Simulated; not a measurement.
Worked example: relaxation of the atoms of VRu (P4mm, 2 atoms in the cell).

Computed with LDA (PW92), default PAW files made with PBE (plane waves).

The change in words: one atom moved by 0.15 angstrom; relax: default → atoms; relax.f_tol: default → 0.001 eV/Å. Reference geometry:
```xyz
2
Lattice="3.0118 0.0000 0.0000 0.0000 3.0118 0.0000 0.0000 0.0000 3.0118" Properties=species:S:1:pos:R:3 pbc="T T T"
V      1.5059     1.5059     1.5059
Ru     0.0000     0.0000     0.0000
```
Moments meant for the start (each program seeds them in its own way; μB, in the order of the atoms V Ru): 2.0 0.0.

Reference input (self-consistent single point, DFT, LDA (PW92), plane waves, default PAW files made with PBE): basis.ecutwfc = 420 eV; kpoints.mp_grid.grid = 11 11 11; hamiltonian.xc = lda; hamiltonian.pseudopotentials = {kind: paw} (the program's default PAW files); magnetization.spin_polarized = true; scf.occupations.method = gaussian; scf.occupations.width = 0.1 eV. This run's input differs from it in these lines:

```diff
@@ -7,3 +7,3 @@
   atoms:
-    - { symbol: V, position: [0.500000, 0.500000, 0.500000], spin: 2.0 }
+    - { symbol: V, position: [0.500000, 0.500000, 0.549803], spin: 2.0 }
     - { symbol: Ru, position: [0.000000, 0.000000, 0.000000] }
@@ -24,2 +24,4 @@
     width: 0.1 eV
+relax:
+  f_tol: 0.001
 output:
```

Log, with long lists cut:

```
   [... SCF lines of the steps left out ...]
relax step   1: F+E_penalty+E_count = -8619.07795735 eV  Δ(F+E_penalty+E_count) = +0.000e0 eV  max|allowed force component| = 1.286e-1 eV/Å  Δτ_max = 0.0000 Å  (17 SCF iters, dr2 threshold 1.00e-7 eV, accepted)
relax step   2: F+E_penalty+E_count = -8619.07923686 eV  Δ(F+E_penalty+E_count) = -1.280e-3 eV  max|allowed force component| = 1.006e-1 eV/Å  Δτ_max = 0.0056 Å  (7 SCF iters, dr2 threshold 1.03e-6 eV, accepted)
relax step   3: F+E_penalty+E_count = -8619.08177869 eV  Δ(F+E_penalty+E_count) = -2.542e-3 eV  max|allowed force component| = 3.096e-2 eV/Å  Δτ_max = 0.0203 Å  (11 SCF iters, dr2 threshold 6.33e-7 eV, accepted)
relax step   4: F+E_penalty+E_count = -8619.08226792 eV  Δ(F+E_penalty+E_count) = -4.892e-4 eV  max|allowed force component| = 2.073e-3 eV/Å  Δτ_max = 0.0198 Å  (14 SCF iters, dr2 threshold 9.08e-8 eV, accepted)
relax step   5: F+E_penalty+E_count = -8619.08227148 eV  Δ(F+E_penalty+E_count) = -3.566e-6 eV  max|allowed force component| = 3.564e-4 eV/Å  Δτ_max = 0.0020 Å  (10 SCF iters, accepted)
the relaxation is at rest under the 8 symmetry operations that the run kept from its start: a minimum is not shown …
the relaxation's final electronic state is not compared with the one that a single-point calculation of its input finds at the relaxed geometry …
Magnetization: 0.0000 μB (14.5000 up, 14.5000 down)
Absolute magnetization: 0.0001 μB (∫|ρ↑−ρ↓|, with the PAW one-centre terms)
Spin contamination: 0.0000 ħ² per cell (⟨S²⟩ above its minimum at these occupations)
Per-site moments (μB) at R_I (Å): [(4.2269896837073455e-5, 1.0612194433321895), (-5.691309698844016e-7, 1.0612194433321895)]
   [... lines left out ...]
Free energy (F): -8619.082271 eV
Fermi energy:    20.142214 eV
   [... lines left out ...]
--- Relaxed structure (5 steps of the walk, 5 accepted, 0 SCFs on fresh bases) ---
  F+E_penalty+E_count = -8619.08227148 eV   max|allowed force component| = 3.564e-4 eV/Å
  atoms:
    - { symbol: V, position: [0.49999999999999994, 0.49999999999999994, 0.5353058646362564] }
    - { symbol: Ru, position: [3.1972668257509795e-35, 0.0, 0.014497135363743677] }
```

The run converged.  The full log also holds: “iter 8 did not close the SCF: its close was put off for a magnetic moment that had not settled (scf_convergence_deferred on its scf_iter line)”. The full log also holds: “iter 10 did not close the SCF: its close was put off for a magnetic moment that had not settled (scf_convergence_deferred on its scf_iter line)”.

Summary of the result:
```
Property                                                 Value
-----------------------------------------------  -------------
Free energy E − TS (on the zero of these files)  -8619.0823 eV
Fermi level (on the code's own zero)                  20.14 eV
Pressure                                            -15.94 GPa
Size of the cell's spin moment                         0.00 μB
Relaxation steps                                             5
```

The starting cell comes from a database of computed structures (which also holds hypothetical and non-ambient phases and stackings), without a prior relaxation at this level. Its lattice was rescaled by up to half a per cent. For this run, on top of that: one atom moved by 0.15 angstrom. The starting moments vanished: the run ended non-magnetic, which need not be the lowest state. The program warned that a starting moment was not kept. The relaxation keeps the symmetry of its start, so its end need not be a minimum. The program's pressure includes its estimate of the finite-basis (Pulay) stress.

Cost on one core of a shared machine: roughly 90 s.

Keys are those of the program.
